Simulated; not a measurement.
Start from TaC in the rock salt structure (space group Fm-3m, No. 225; a = 4.476 Å; relaxed with 0.1 eV smearing). Axes: x, y, z lie along the cube axes.

(Cell as relaxed with PBE.)

Levels (PAW, earlier PAW set): PBE (420 eV, spin-orbit coupling left out); r2SCAN (500 eV, no SOC).

Each level relaxes its own structure.

```csv
base,PBE,r2SCAN
volume per atom,11.21 Å³,11.11 Å³
lattice parameter a,447.6 pm,446.3 pm
band gap,zero,zero
```

It is then changed as follows: compressive biaxial strain of 0.66 % in the plane normal to [001], as in epitaxy on a mismatched substrate; the out-of-plane cell vector and the atoms relax.

```json
[
 {"quantity": "shortest interatomic distance", "PBE": "222.3 pm", "r2SCAN": "221.7 pm"},
 {"quantity": "pressure (mean of the normal stresses, compression positive)", "PBE": "3.7 GPa", "r2SCAN": "3.8 GPa"},
 {"quantity": "energy relative to the base (free energy F)", "PBE": "+2.5 meV/atom", "r2SCAN": "+2.6 meV/atom"},
 {"quantity": "out-of-plane strain", "PBE": "+0.23 %", "r2SCAN": "+0.23 %"}
]
```

PBE's shortest interatomic distance lies 0.65 pm above r2SCAN's (0.3 %); PBE's pressure lies 0.16 GPa below r2SCAN's; the two agree on the out-of-plane strain. Neither level is exact; r2SCAN is the comparison here, not a measurement.

No phonon test of stability was made. All final runs are without spin polarisation. An odd electron count without spin: TaC.
